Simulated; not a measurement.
The starting structures come from a database of crystals and need not be the phases stable at ambient conditions.

**Evanescent states of TlInTe$_{2}$ (I4/mcm, not sure to be the ambient phase, 8 atoms a cell, 34.6 Å³ an atom) along the normal of (110)**

Calculation: r2SCAN (plane waves, PAW).

No gap correction and no spin-orbit coupling.

Energies count from the valence-band top; κ is the least over a 6×6 mesh across the current.

```tsv
E (eV)	κ (1/Å)	where
0.04	0.053	off Γ
0.10	0.087	off Γ
0.17	0.107	off Γ
0.24	?	off Γ
0.32	?	off Γ
0.39	?	off Γ
0.46	?	off Γ
0.53	?	off Γ
0.59	?	off Γ
0.67	?	off Γ
0.73	?	off Γ
0.81	0.090	off Γ
0.88	0.070	off Γ
0.94	0.035	off Γ
```

Q: What belongs in the gaps?

A: 
- 0.24, κ (1/Å): 0.122
- 0.32, κ (1/Å): 0.134
- 0.39, κ (1/Å): 0.141
- 0.46, κ (1/Å): 0.137
- 0.53, κ (1/Å): 0.132
- 0.59, κ (1/Å): 0.125
- 0.67, κ (1/Å): 0.116
- 0.73, κ (1/Å): 0.105
